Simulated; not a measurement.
**MoTe2: x(S) = 0.75, 12 atoms, P-3m1**

Start from MoTe₂ in the 2H-MoS2 type structure (space group P6_3/mmc, No. 194; a = 3.542 Å, c = 14.182 Å; layered, stacked along the Cartesian z axis).

The other end (x = 1) is MoS₂ (space group P6_3/mmc, No. 194; layered, stacked along the Cartesian z axis): 18.07 Å³/atom, gap 1.01 eV.

It is then changed as follows: a fraction x = 0.75 of the Te sites is given to S, ordered in a cell of 12 atoms (starting symmetry P-3m1) and fully relaxed.

Computed with Kohn–Sham DFT with the r2SCAN+rVV10 functional, run with PAW and 500 eV plane waves, scalar-relativistic without spin-orbit coupling. Settings: 12×12×2 k-points, 0.05 eV Fermi–Dirac smearing, for the changed cell.

```json
[
 {"quantity": "density", "base": "7.57 g/cm³", "changed": "5.81 g/cm³", "shift": "-1.76 g/cm³"},
 {"quantity": "band gap", "base": "0.87 eV", "changed": "0.34 eV", "shift": "-0.53 eV"},
 {"quantity": "gap character (in this cell's own zone, which can be folded)", "base": "–", "changed": "indirect, Γ → K–Γ (36 % along)", "shift": "–"},
 {"quantity": "valence-band top at Γ (three highest levels, from the VBM)", "base": "0.00, -0.50, -0.98 eV", "changed": "0.00, -0.17, -0.56 eV", "shift": "–"},
 {"quantity": "mixing energy", "base": "–", "changed": "+61 meV/atom", "shift": "–"},
 {"quantity": "bowing parameter b of this ordering, from Eg = [1−x] Eg[0] + x Eg[1] − b x [1−x]", "base": "–", "changed": "3.4 eV", "shift": "–"},
 {"quantity": "mean first-shell distances", "base": "–", "changed": "Te–Mo 2.695 Å (end compound 2.721 Å), S–Mo 2.418 Å (end compound 2.403 Å)", "shift": "–"}
]
```

Each cell is one ordered arrangement of few atoms, which overstates ordering effects compared with a random alloy. With Te present, leaving out spin-orbit coupling can change the band edges. No phonon test of stability was made. k-point labels follow each cell's own Brillouin zone.
